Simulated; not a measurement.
Consider this model of amorphous silicon (Si₄₈).

```
CELL_PARAMETERS angstrom
      9.86763     0.46071     0.08955
      0.46071     9.97725     0.02994
      0.08955     0.02994     9.64933
ATOMIC_POSITIONS crystal
  Si 0.83390 0.95759 0.55645
  Si 0.43372 0.12918 0.64915
  Si 0.34484 0.36142 0.60372
  Si 0.73518 0.03179 0.16208
  Si 0.23864 0.02035 0.18929
  Si 0.57648 0.28958 0.87106
  Si 0.47095 0.82508 0.74603
  Si 0.56947 0.16766 0.28636
  Si 0.09499 0.68606 0.72521
  Si 0.14623 0.44537 0.74116
  Si 0.21819 0.12842 0.97584
  Si 0.15550 0.81720 0.10357
  Si 0.09719 0.09274 0.37867
  Si 0.72368 0.67422 0.50011
  Si 0.27614 0.00169 0.52522
  Si 0.30508 0.44994 0.13760
  Si 0.44010 0.96941 0.33861
  Si 0.72234 0.45089 0.58313
  Si 0.76179 0.74281 0.90559
  Si 0.51280 0.63272 0.88313
  Si 0.94387 0.73759 0.53789
  Si 0.45768 0.73654 0.25967
  Si 0.88595 0.16607 0.06263
  Si 0.81344 0.33148 0.89181
  Si 0.60218 0.89643 0.55352
  Si 0.15952 0.36952 0.97513
  Si 0.94505 0.35517 0.64584
  Si 0.90616 0.12827 0.70009
  Si 0.64314 0.95812 0.95320
  Si 0.27914 0.78133 0.61743
  Si 0.41906 0.02882 0.87446
  Si 0.67353 0.10095 0.75603
  Si 0.66246 0.59549 0.27537
  Si 0.51683 0.46144 0.71680
  Si 0.93458 0.46457 0.04374
  Si 0.05414 0.32611 0.41653
  Si 0.02597 0.73742 0.29713
  Si 0.02165 0.04038 0.89561
  Si 0.26865 0.67573 0.40181
  Si 0.85279 0.67598 0.13229
  Si 0.91148 0.96043 0.32570
  Si 0.99488 0.80921 0.91872
  Si 0.25457 0.44021 0.38338
  Si 0.34763 0.66615 0.06319
  Si 0.90022 0.32879 0.23717
  Si 0.50415 0.31238 0.10030
  Si 0.65621 0.48673 0.03948
  Si 0.68559 0.36391 0.35777
```

These are PBE, scalar-relativistic without spin-orbit coupling (plane waves to 420 eV, PAW) values and carry that method's errors. Neutral PBE cell, which sets pressure and energy (the geometry was relaxed on one k-point): sampling: a 2×2×2 Γ-centred mesh; Fermi-Dirac width 0.05 eV; no spin polarisation.

The cell was made by melting and quenching with the CHGNet potential and then relaxed with DFT. The hot cell started wider than the set density and was brought back towards it in steps. It is the lowest in DFT energy of 2 quenches. It is a model cell: composition and starting density were chosen by hand, and all elements were melted together. No dispersion term was used. A short ab initio anneal came between quench and relaxation. Its density started from a set value of 2.40 and ended at 2.36 g/cm³. Cooling (nominally 230 K/ps over its main leg) ran many orders faster than in experiment, which tends to leave more defects and strain. A cell of this size samples the disorder only roughly. Volume and shape were free in the relaxation.

Q: Give the pressure, the energy against reference phases and the spacing of the highest filled and lowest empty levels.

A: 
- Pressure on a 2×2×2 Γ-centred mesh = 0.24 GPa
- Largest force and stress component on that mesh (the relaxation ran on one k-point at (1/4, 1/4, 1/4)) = 0.31 eV/Å and 0.9 GPa
- Energy relative to silicon (lowest mix at this level among the phases computed, not always the ambient ones) = 0.326 eV/atom
- Gap on a 2×2×2 Γ-centred mesh (PBE) = none: by band count, the highest filled band and the lowest empty one overlap by 0.17 eV

The levels at the Fermi energy are partly filled. A closed spacing in one fast-quenched cell at PBE doesn't show the material to be a metal.

Bonds are counted up to Si-Si 2.64 Å.

A PBE run on the one k-point at (1/4, 1/4, 1/4), where a gap of 0.36 eV is open, started with 1 μB on atoms that lack a bond or may hold spare charge and lost its moments; other starts weren't tried, nor was spin on the 2×2×2 mesh.
